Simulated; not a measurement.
# V3Au: response to strain

The parent structure is V$_{3}$Au in the A15 (Cr3Si type) structure (space group Pm-3n, No. 223; a = 4.809 Å; weakly magnetic (sensitive to the mesh)). Axes: x, y, z lie along the cube axes.

Strains are applied to the cell and any free atomic positions relax; under biaxial strain the out-of-plane vector relaxes too.

Computed with PBEsol (plane waves to 420 eV, PAW, no spin-orbit coupling).

Candidates:
(a) biaxial strain −2.09 %, plane normal [111], relaxed out of plane
(b) uniaxial strain ε_yy = +4.47 %
(c) strain tensor (xx, yy, zz, yz, xz, xy) = (+3.01, −1.13, +0.65, +1.01, −0.90, −0.46) %

Notes on the quantities. energy relative to the base: free energy F.

Order them by energy relative to the base, lowest first.

(a) biaxial strain −2.09 %, plane normal [111], relaxed out of plane (+9.2 meV/atom), (c) strain tensor (xx, yy, zz, yz, xz, xy) = (+3.01, −1.13, +0.65, +1.01, −0.90, −0.46) % (+16 meV/atom), (b) uniaxial strain ε_yy = +4.47 % (+29 meV/atom)

Other magnetic orders, which the real material may have, were not ruled out. Without a gap, meshes like the base's 10×10×10 leave anisotropic stresses uncertain by several tenths of a GPa, and small strain energies with them. No phonon test of stability was made. Starting moments died away, wholly or in part, for biaxial strain −2.09 %, plane normal [111], relaxed out of plane, the base, uniaxial strain ε_yy = +4.47 % and strain tensor (xx, yy, zz, yz, xz, xy) = (+3.01, −1.13, +0.65, +1.01, −0.90, −0.46) %; another magnetic solution may exist.

The program is an electronic-structure code.
